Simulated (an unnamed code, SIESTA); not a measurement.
An unnamed-code input for a self-consistent single point of CoPdO2 (R-3m, 4 atoms in the cell) (DFT, PBE, plane waves, PAW files):

Unnamed-code input:
```yaml
# CoPdO2
crystal:
  lattice:
    - [1.36840000, 0.79004700, 5.69440100]
    - [-1.36840000, 0.79004700, 5.69440100]
    - [0.00000000, -1.58009300, 5.69440100]
  atoms:
    - { symbol: Co, position_ang: [0.00000000, 0.00000050, 8.54160150], spin: 3.0 }
    - { symbol: Pd, position_ang: [0.00000000, 0.00000000, 0.00000000] }
    - { symbol: O, position_ang: [0.00000000, 0.00000089, 15.16178683] }
    - { symbol: O, position_ang: [-0.00000000, 0.00000011, 1.92141617] }
kpoints:
  mp_grid:
    grid: [9, 9, 9]
hamiltonian:
  xc: pbe
  pseudopotentials:
    paw: { folder: ./paw }
    kind: paw
magnetization:
  spin_polarized: true
scf:
  occupations:
    method: fermi_dirac
    width: 0.1 eV
output:
  forces: true
  eigenvalues: true
  stress: true
```

Task: Give the SIESTA input for the same structure, mesh, smearing and functional.

Result: This is the input that was run; spellings and numerical settings could be chosen otherwise.

```
# files in the folder: Co.psml Pd.psml O.psml (PseudoDojo PBE standard)
SystemName  CoPdO2
SystemLabel siesta

NumberOfAtoms                4
NumberOfSpecies              3
%block ChemicalSpeciesLabel
  1 27 Co
  2 46 Pd
  3 8 O
%endblock ChemicalSpeciesLabel
LatticeConstant              1.0 Bohr
%block LatticeVectors
     2.585901229    1.492972456   10.760858334
    -2.585901229    1.492972456   10.760858334
     0.000000000   -2.985943021   10.760858334
%endblock LatticeVectors
AtomicCoordinatesFormat      ScaledCartesian
%block AtomicCoordinatesAndAtomicSpecies
     0.000000000    0.000000945   16.141287501  1
     0.000000000    0.000000000    0.000000000  2
     0.000000000    0.000001677   28.651624661  3
    -0.000000000    0.000000213    3.630950341  3
%endblock AtomicCoordinatesAndAtomicSpecies

XC.functional                GGA
XC.authors                   PBE
PAO.BasisSize                TZP
PAO.EnergyShift              0.01 Ry
MeshCutoff                   400 Ry
%block kgrid.MonkhorstPack
    9   0   0  0.0
    0   9   0  0.0
    0   0   9  0.0
%endblock kgrid.MonkhorstPack
OccupationFunction           FD
ElectronicTemperature        0.1 eV
Spin                         polarized
%block DM.InitSpin
  1 +3.00
  2 +0.00
  3 +0.00
  4 +0.00
%endblock DM.InitSpin

MaxSCFIterations             150
SCF.Mixer.Method             Pulay
SCF.Mixer.Weight             0.1
SCF.Mixer.History            8
SCF.DM.Tolerance             1.0E-04
Diag.ParallelOverK           true
WriteForces                  true
Charge.Mulliken              end
```

Basis, cutoffs, solver keys and any potentials are the target program's own. This input uses DFT, GGA PBE, numerical atomic orbitals TZP, PseudoDojo PBE standard norm-conserving potentials (rewritten from UPF to PSML).

The starting cell comes from a database of computed structures (which also holds hypothetical and non-ambient phases and stackings), without a prior relaxation at this level. Its lattice was rescaled by a random factor within 2.5 % of one. For this run, on top of that: lattice scaled by 0.98.
